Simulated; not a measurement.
# Fe3Si (Fm-3m, No. 225; start mp-2199)

Level of theory: PBE-D4 (PAW).

Numerical settings: plane-wave cutoff 500 eV, spin-polarised start, scalar-relativistic PAW data made under PBE.

Cell (relaxed at this level):

```cif
data_Fe3Si
_chemical_formula_sum 'Fe3 Si1'
_space_group_name_H-M_alt 'P 1'
_space_group_IT_number 1
_cell_length_a 3.92524
_cell_length_b 3.92524
_cell_length_c 3.92524
_cell_angle_alpha 60.000
_cell_angle_beta 60.000
_cell_angle_gamma 60.000
loop_
_space_group_symop_operation_xyz
  'x, y, z'
loop_
_atom_site_label
_atom_site_type_symbol
_atom_site_fract_x
_atom_site_fract_y
_atom_site_fract_z
_atom_site_occupancy
Fe1 Fe 0.75000 0.75000 0.75000 1
Fe2 Fe 0.25000 0.25000 0.25000 1
Fe3 Fe 0.50000 0.50000 0.50000 1
Si1 Si 0.00000 0.00000 0.00000 1
```

- magnetic moment (largest site, within a sphere) = 2.48 μB

Note: the magnetic order was assumed, not searched for or taken from measurement; the relaxation could not lower the start's symmetry, so the cell can be a saddle point above a distorted one.

Moments are spin moments.

The computed numbers hold no vibrational or temperature effects.

It cost roughly 100 core-seconds of CPU time.

A start named mp-… is a Materials Project structure, which can be a computed phase never made.

The program is a code for electronic structure.
